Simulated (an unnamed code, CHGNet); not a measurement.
# TiGe₂ (Fddd, No. 70, 6 atoms in the cell; start mp-567889): equilibrium volume per atom by level of theory

No measured value is used here.

```json
[
 {"level (code)": "CHGNet-r²SCAN", "value (Å³/atom)": "15.82"},
 {"level (code)": "LDA (unnamed code)", "value (Å³/atom)": "15.08"},
 {"level (code)": "PBE (unnamed code)", "value (Å³/atom)": "16.15"},
 {"level (code)": "PBEsol (unnamed code)", "value (Å³/atom)": "15.49"},
 {"level (code)": "PBE-D3(BJ) (unnamed code)", "value (Å³/atom)": "15.45"},
 {"level (code)": "PBE-D4 (unnamed code)", "value (Å³/atom)": "15.65"},
 {"level (code)": "r²SCAN (unnamed code)", "value (Å³/atom)": "15.82"},
 {"level (code)": "r²SCAN-D4 (unnamed code)", "value (Å³/atom)": "15.66"},
 {"level (code)": "r²SCAN+rVV10 (unnamed code)", "value (Å³/atom)": "15.67"}
]
```

The crystal itself was run without spin with LDA, PBE, PBEsol, PBE-D3(BJ), PBE-D4, r²SCAN, r²SCAN-D4, r²SCAN+rVV10; a magnetic state was not tried in these runs. CHGNet-r²SCAN, LDA, PBE, PBEsol, PBE-D3(BJ), PBE-D4, r²SCAN, r²SCAN-D4, r²SCAN+rVV10: the relaxation could not lower the start's symmetry, so the cell can be a saddle point above a distorted one. The unnamed code's density-functional and Hartree–Fock values are scalar-relativistic unless marked +SOC, with PAW data made under PBE.

Machine-learned potentials (CHGNet-r²SCAN) are trained on DFT data: a solid inside that data is no test of them.

A start named mp-… is a Materials Project structure, which need not be a measured phase.

The unnamed code is a program for electronic structure.
